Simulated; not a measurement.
# Pressure series in Li2O2

Take Li$_{2}$O$_{2}$ (space group P6_3/mmc, No. 194; with O–O pairs, as in a peroxide) as the base.

```
Li2O2
1.0
    3.12306     0.00000     0.00000
   -1.56153     2.70465     0.00000
    0.00000     0.00000     7.56467
Li O
4 4
Direct
  0.00000   0.00000   0.00000
  0.00000   0.00000   0.50000
  0.33333   0.66667   0.25000
  0.66667   0.33333   0.75000
  0.33333   0.66667   0.64933
  0.66667   0.33333   0.35067
  0.66667   0.33333   0.14933
  0.33333   0.66667   0.85067
```

Cell and atoms are relaxed at each pressure.

Levels (PAW): PBEsol (420 eV, no spin-orbit coupling); HSE06 (420 eV, spin-orbit coupling left out).

Band gaps by level, all at the geometries relaxed with PBEsol:

| case | PBEsol | HSE06 |
|---|---|---|
| base | 2.20 eV | 4.51 eV |
| pressure −2 GPa | 2.16 eV | 4.45 eV |
| pressure −1 GPa | 2.18 eV | 4.48 eV |
| pressure 0.7 GPa | 2.21 eV | 4.53 eV |
| pressure 1.5 GPa | 2.23 eV | 4.55 eV |
| pressure 3 GPa | 2.25 eV | 4.58 eV |
| pressure 5 GPa | 2.28 eV | 4.63 eV |
| pressure 10 GPa | 2.34 eV | 4.72 eV |

Single points use the geometry relaxed with PBEsol. The hybrid gap comes from the SCF mesh plus the semilocal run's edge points and a few special points and is an upper bound. Load acts through the strain it causes; cell and atoms are relaxed under it. No phonon test of stability was made. Competing high-pressure phases were not computed.
